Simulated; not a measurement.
The parent structure is BeTe in the zinc blende structure (space group F-43m, No. 216).

```
CELL_PARAMETERS angstrom
      0.00000     2.83176     2.83176
      2.83176     0.00000     2.83176
      2.83176     2.83176     0.00000
ATOMIC_POSITIONS crystal
  Be 0.00000 0.00000 0.00000
  Te 0.25000 0.25000 0.25000
```

Cartesian axes are those of the cell as printed.

Computed with DFT with PBE, PAW potentials and a 420 eV plane-wave cutoff, no spin-orbit coupling.

Base values:

Shortest interatomic distance: 2.452 Å
Valley order: X along ⟨100⟩ 2.03 eV; L along ⟨111⟩ 3.04 eV

Modification: biaxial strain +1.67 %, plane normal [111], relaxed out of plane (Cartesian); in-plane vectors clamped, the third vector and the atoms free.

Problem. What happens to the shortest interatomic distance, hole mass, energy relative to the base and valley order?

Solution. The shortest interatomic distance hardly moves (2.452 Å against 2.453 Å); the hole mass amounts to 0.13 mₑ out of plane, 0.74 mₑ in plane (at Γ); the energy rises by 5.2 meV/atom; the valley order (the lowest conduction-band minima on the path, energy above the VBM, named in the base's zone) changes from X along ⟨100⟩ 2.03 eV; L along ⟨111⟩ 3.04 eV to X along [001] 1.98 eV; L along [111] 2.70 eV; L along [1-1-1] 2.93 eV; Γ 3.31 eV.

Spin-orbit coupling, missing from the scalar runs, can matter with Te. The levels and masses belong to the bands next to the band gap. Effective masses come from finite differences of ±0.01 Å⁻¹. No phonon test of stability was made.
